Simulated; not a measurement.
A stack in vacuum: 4 layers of MgI2, started at antiparallel, shifted by (1/3,2/3) (MgI2 octahedral (1T); facing atoms over hollows or bridges).

These are PBE+D3(BJ) (plane waves to 420 eV, PAW) values and carry that method's errors. No spin–orbit coupling; PBE gaps are too small against experiment; with elements this heavy it can move edges by tenths of an eV. Its k-point mesh 9×9×1, Fermi–Dirac width 0.01 eV. A dipole correction is on.

Problem. Predict its spacing and gap.

Solution. gap between facing atomic planes: 3.50, 3.50, 3.50 Å
step of the vacuum level across the stack (top less bottom): -0.02 eV
PBE gap over the mesh and listed points off it: 3.47 eV, indirect (lowest direct gap 3.86 eV)
valence and conduction edges under the vacuum level of the lower face: 6.34 and 2.86 eV
